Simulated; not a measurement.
Ga vacancy + O on the N site + O on the N site + O on the N site (V_Ga+O_N+O_N+O_N) in wurtzite GaN (start: a built cluster, 3.2 Å across; 128-site cell, 2×2×2 Γ-centred sampling). Level of theory: PBE, PAW (plane waves to 420 eV). Total energies of the localised charge states, counted from that of charge +1, and their image corrections (point charge with alignment); the host's valence-band maximum lies at 9.260 eV on the cells' energy zero and its gap is 1.71 eV.

```
charge         moment (μB)  E − E(first) (eV)  correction (eV)
------  ------------------  -----------------  ---------------
+1                     1.0              0.000           -0.054
0       not spin-polarised              9.480            0.000
```

**Question.** Derive the transition levels above the valence-band maximum and say which of them are thermodynamic.

**Answer.** A level is the Fermi energy at which two charges have equal formation energy: ε(q/q′) = [E(q′) + corr(q′) − E(q) − corr(q)] / (q − q′) − E_VBM.
ε(+1/0) = [(9.480 + 0.000) − (0.000 + -0.054)] / 1 − 9.260 = 0.27 eV
Thermodynamic levels at least 0.1 eV inside the gap: (+1/0) at 0.27 eV. They hold to tenths of an eV in this cell. Charges with a result: +1, 0, −1. Others weren't obtained, and one of them could lie lower, also by skipping a charge. At charge −1 the carrier sat in host band states, shallow at most. The geometries come from one start. Flagged in the runs: a host whose relaxation on this sampling wasn't shown to rest.
